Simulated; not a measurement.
Data:

A slab with vacuum along the third vector:

```
CELL_PARAMETERS angstrom
      4.10623     0.00000     0.00000
      0.00000     5.80708     0.00000
      0.00000     0.00000    26.50000
ATOMIC_POSITIONS crystal
  Al 0.50000 0.24270 0.31054
  Al 0.50000 0.75730 0.31054
  Al 0.00000 0.00000 0.35462
  Sc 0.00000 0.50000 0.36396
  Al 0.50000 0.75345 0.41701
  Al 0.50000 0.24655 0.41701
  Al 0.00000 0.50000 0.47178
  Sc 0.00000 0.00000 0.47214
  Al 0.50000 0.24753 0.52819
  Al 0.50000 0.75247 0.52819
  Al 0.00000 0.00000 0.58261
  Sc 0.00000 0.50000 0.58050
  Al 0.50000 0.74808 0.63955
  Al 0.50000 0.25192 0.63955
  Al 0.00000 0.50000 0.69222
  Sc 0.00000 0.00000 0.69159
```

Set-up: 16 atoms, Al12Sc4, 10.2 Å thick at the start (thin: gaps and levels are the slab's own); mesh 9x7x1; 0.1 eV smearing; dipole correction on; all atoms relaxed; held to the start's symmetry, so lower structures may exist; no spin, no spin-orbit, no U.

Problem. Estimate the work function of the top face that PBE run with an electronic-structure code returns for this input.

Solution. 3.56 eV

Problem. Predict the surface energy (mean of two unlike faces) from PBE.

Solution. 1.44 J/m²
